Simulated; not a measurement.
The parent structure is CdGa2Se4 (space group I-4, No. 82; a = 5.7263 Å, c = 10.7810 Å). Axes: x, y, z lie along a, b, c of the conventional cell.

All numbers come from PBEsol (PAW; 420 eV plane waves; scalar-relativistic without spin-orbit coupling).

The change: an isotropic linear strain of +2.25 %, atoms relaxed at fixed cell.

Task: Predict the stress tensor and what it implies for the stiffness.

Result: Stress of the strained cell less that of the base (GPa, compression positive):
```
  -2.04    0.00    0.00
   0.00   -2.04    0.00
   0.00    0.00   -2.20
```

Then B = −ΔP/(ΔV/V₀) with ΔV/V₀ = 0.0690 gives secant stiffness values (nonlinear terms included at this strain): B (at held cell shape, above the free-shape value) ≈ 30 GPa.

As a check, the harmonic strain energy −½ V₀ Δσ:ε is 11 meV/atom; the computed energy rise is 12 meV/atom.

Whether these cells are dynamically stable was not tested.
